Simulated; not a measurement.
Consider Mg2Si (space group Fm-3m, No. 225).

```
CELL_PARAMETERS angstrom
      0.00000     3.16894     3.16894
      3.16894     0.00000     3.16894
      3.16894     3.16894     0.00000
ATOMIC_POSITIONS crystal
  Si 0.00000 0.00000 0.00000
  Mg 0.25000 0.25000 0.25000
  Mg 0.75000 0.75000 0.75000
```

Cartesian axes are those of the cell as printed.

The values are results of r2SCAN (plane waves to 500 eV, PAW, no spin-orbit coupling), not measurements.

Before the change:

| Item | Result |
|---|---|
| Valence-band top at Γ | 0.00, 0.00, 0.00 eV |
| Band gap | 0.45 eV |
| Smallest direct gap | 2.48 eV |

Perturbation: uniaxial stress, 5 GPa tension along x; all other stress components relax to zero.

**Question.** Estimate the effect on the secant Young's modulus along x.

**Answer.** The secant Young's modulus along x amounts to 110 GPa.

**Question.** What does the calculation give for the valence-band top at Γ after the change?

**Answer.** The valence-band top at Γ (three highest levels, from the VBM) goes from 0.00, 0.00, 0.00 eV to 0.00, 0.00, -0.24 eV.

**Question.** What does the calculation give for the band gap after the change?

**Answer.** The band gap decreases by 0.12 eV (0.45 eV → 0.33 eV).

**Question.** What happens to the smallest direct gap?

**Answer.** The smallest direct gap shrinks by 0.42 eV to 2.06 eV.

Load acts through the strain it causes; cell and atoms are relaxed under it. Stability under load was not tested beyond the relaxation.

The program is a code for electronic structure.
